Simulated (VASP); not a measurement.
CaF2: energy against volume

CaF2 (fluorite, Fm-3m, 13.323 Å³/atom and stress up to 0.11 GPa in the relaxed cell, cube axes along x, y and z) under an equal strain ε along all three axes. PBEsol in VASP (plane waves, PAW), 600 eV, 10×10×10 Γ-centred mesh, Gaussian smearing 0.05 eV; ions are relaxed, or left where forces stay under 0.02 eV/Å, within the symmetry of each cell.

Here V stands for volume and E for E less E0.

| volume (Å³/atom) | E less E0 (meV/atom) | pressure (GPa) |
|---|---|---|
| 12.5394 | 15.73 | 5.96 |
| 12.7323 | 9.00 | 4.28 |
| 12.9272 | 4.21 | 2.71 |
| 13.1240 | 1.26 | 1.25 |
| 13.3229 | 0.00 | -0.11 |
| 13.5237 | 0.40 | -1.37 |
| 13.7266 | 2.37 | -2.54 |
| 13.9314 | 5.78 | -3.62 |
| 14.1383 | 10.60 | -4.63 |
| 14.5583 | ? | ? |

Problem. Fit E against V with the third-order Birch-Murnaghan form, a cubic in V^(-2/3), and predict the withheld value at V = 14.5583.

Solution. With u = V^(-2/3) - 0.178, the rows have u = 0.007274, 0.005398, 0.003550, 0.001731, -0.000062, -0.001828, -0.003569, -0.005282, -0.006971. Least squares gives E = 0.022 + 259.17·u + 257951·u² + 445668·u³. Residuals (row less fit): 0.003, -0.007, -0.003, 0.014, -0.007, -0.007, 0.008, -0.004, 0.001; standard error 0.009 (degrees of freedom: 5). Its minimum lies at u = -0.000503, so V0 = (0.177497)^(-3/2) = 13.37. There d²E/du² = 514600 and d³E/du³ = 2674000, so B0 = (4/9) × 13.37^(-7/3) × 514600 × 0.160218 = 86.3 GPa (the last factor turns the table's units into GPa), and B0' = 4 + (2/3) × 0.177497 × (2674000)/514600 = 4.6. B0' rests on the cubic coefficient alone and has a standard error of 0.1 from these residuals. At the withheld row, u = -0.010277, so E = 0.022 + 259.17 × (-0.010277) + 257951 × (-0.010277)² + 445668 × (-0.010277)³ = 24.119 meV/atom. The calculation gives 24.12 meV/atom, which the fit meets to the printed digits. The row lies outside the fitted rows, so this is an extrapolation. From the scatter of the fitted rows alone, a prediction at this place has a standard error of 0.038 meV/atom, so the miss is 0.0 times that.

Other structures, which can take over under pressure, weren't tried. The same form fitted to the pressure column gives B0' = 4.6; series where the two differ by over 0.4 aren't shown. Rows are the converged runs of the series near zero and its far end, less any whose ions stayed unrelaxed beside relaxed ones; series whose fitted rows scatter by over a few per cent of the range, as at a crossing or softening among them, aren't shown in this form.
